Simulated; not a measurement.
A computed series for CsBr: thickness series

Consider CsBr in the CsCl type structure (space group Pm-3m, No. 221; a = 4.389 Å). Axes: x, y, z lie along the cube axes.

Free-standing slabs (2 atom(s) a layer) normal to [110] with 15 Å of vacuum; in-plane cell held at bulk.

Levels (PAW): PBE (420 eV, no spin-orbit coupling); r2SCAN (500 eV, without spin-orbit coupling).

The base cell above is that of PBE; each level relaxes its own structures.

| case | band gap, PBE | band gap, r2SCAN |
|---|---|---|
| 1 layer | 3.09 eV | 3.91 eV |
| 2 layers | 3.85 eV | 4.69 eV |
| 3 layers | 3.73 eV | 4.57 eV |
| 4 layers | 3.81 eV | … |
| 5 layers | 3.81 eV | 4.67 eV |
| 6 layers | 3.83 eV | … |
| 7 layers | 3.83 eV | … |

**Question.** Complete the table.

**Answer.** 
- 4 layers, band gap, r2SCAN: 4.66 eV
- 6 layers, band gap, r2SCAN: 4.69 eV
- 7 layers, band gap, r2SCAN: 4.70 eV

PBE lies below r2SCAN in every row, by 0.81 eV to 0.87 eV. Near ties aside, they put the cases in the same order.

No phonon test of stability was made.
